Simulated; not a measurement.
The reference is Li in the bcc (W type) structure (space group Im-3m, No. 229; a = 3.477 Å).

The other end (x = 1) is Rb in the bcc (W type) structure (space group Im-3m, No. 229): 94.66 Å³/atom, gap zero.

Calculations: r2SCAN, no SOC.

Before the change:

* **Volume per atom**: 21.03 Å³

It is then changed as follows: Rb replaces 75.0 % of the Li, ordered in a cell of 4 atoms (starting symmetry R-3m) and fully relaxed.

Tabulated Pauling electronegativity and covalent radius: Li 0.98, 1.28 Å; Rb 0.82, 2.20 Å.

Starting cell:

```
CELL_PARAMETERS angstrom
     -2.67136     2.67136     2.67136
     -2.67136    -8.01407     2.67136
      8.01407     2.67136     2.67136
ATOMIC_POSITIONS crystal
  Rb 0.00000 0.00000 0.00000
  Rb 0.50000 0.50000 0.00000
  Li 0.00000 0.50000 0.50000
  Rb 0.50000 0.00000 0.50000
```

Q: Estimate the effect on the mixing energy and volume per atom.

A: The mixing energy amounts to +0.15 eV/atom (to 0.01 eV only: unlike meshes or grids); the volume per atom goes up by 52.46 Å³, from 21.03 Å³ to 73.49 Å³.

These are small ordered cells, not random alloys; other orderings at the same x differ. No phonon test of stability was made.
